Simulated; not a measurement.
Most stable of the computed structures of the (0001) surface of wurtzite CdS (Cd plane on top) against the chemical potentials. Δμ(H) counts from half an H2 molecule at 0 K; Δμ(Cd) runs from -1.33 eV (S-rich) to 0 (Cd-rich), a span set by the bulk's formation energy. Candidates: Cd trimer, 2x2; 2x2 with 3 H on 4 top atoms [spin, 1.0 μB a cell]; S trimer, 2x2 (1 S–S bonds broke); 2x2 with 2 H on 4 top atoms; H on every top atom; SH on every top atom; 2x2 S adatom at T4 (1 S–S bonds broke); 2x2 Cd adatom at T4 (1 Cd–S bonds broke); 2x2 S adatom at H3; 2x2 Cd vacancy; 2x2 Cd adatom at H3 (3 Cd–S bonds broke); 2x2 with 1 H on 4 top atoms [spin start, no net moment]; relaxed from the ideal Cd-terminated 1x1 (like top atoms buckled by 1.0 Å); 2x2 S adatom at T1. Reservoirs: Cd: hcp Cd, S: ⅛ S8(g). These are constructed structures in small cells; real faces may alloy, dewet or reconstruct in larger ones, and not all known structures of the face are among them. Slabs of about 14 Å with all that they carry, Fermi-Dirac smearing of 0.025 eV. Bottom of the slabs: H caps. Relaxed from the named starts with such symmetry as they have, on meshes of like density; energies extrapolated to zero smearing; no spin-orbit coupling, no U. Spin-polarised runs, if any, are marked in brackets, and their order is one that fits the cell; the others ran without spin.

Computed with PBE (plane waves to 420 eV, PAW).

```csv
Δμ(H) (eV),Δμ(Cd) = -1.33 eV,Δμ(Cd) = -1.00 eV,Δμ(Cd) = -0.66 eV,Δμ(Cd) = -0.33 eV,Δμ(Cd) = 0.00 eV
-2.0,2x2 Cd vacancy,2x2 Cd vacancy,2x2 Cd vacancy,2x2 Cd vacancy,2x2 Cd vacancy
-1.5,2x2 Cd vacancy,2x2 Cd vacancy,2x2 Cd vacancy,2x2 Cd vacancy,2x2 Cd vacancy
-1.0,2x2 Cd vacancy,2x2 Cd vacancy,2x2 Cd vacancy,2x2 Cd vacancy,2x2 Cd vacancy
-0.5,2x2 Cd vacancy,2x2 Cd vacancy,2x2 Cd vacancy,2x2 Cd vacancy,2x2 Cd vacancy
0.0,2x2 Cd vacancy,2x2 Cd vacancy,2x2 Cd vacancy,2x2 Cd vacancy,2x2 Cd vacancy
```

Of these candidates, the 2x2 Cd vacancy is the most stable at every point of the table, from S-rich to Cd-rich and up to Δμ(H) = 0.
